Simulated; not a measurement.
Consider the following.

End structure of a Pt slab with (111) faces (7 atoms a cell, 7 planes), at the in-plane lattice given:

```
CELL_PARAMETERS angstrom
      2.77186     0.00000     0.00000
      1.38593     2.40050     0.00000
      0.00000     0.00000    31.00000
ATOMIC_POSITIONS crystal
  Pt 0.00000 0.00000 0.25188
  Pt 0.33333 0.33333 0.32738
  Pt 0.66667 0.66667 0.40218
  Pt 0.00000 0.00000 0.47709
  Pt 0.33333 0.33333 0.55199
  Pt 0.66667 0.66667 0.62679
  Pt 0.00000 0.00000 0.70229
```

Set-up: 7 atoms; mesh 12x12x1; 0.1 eV smearing; dipole correction on; all atoms relaxed; start symmetry kept, larger cells not searched; no spin, no spin-orbit, no U.

Problem. What is the computed work function of the top face (PBE run with an electronic-structure code)?

Solution. 5.71 eV
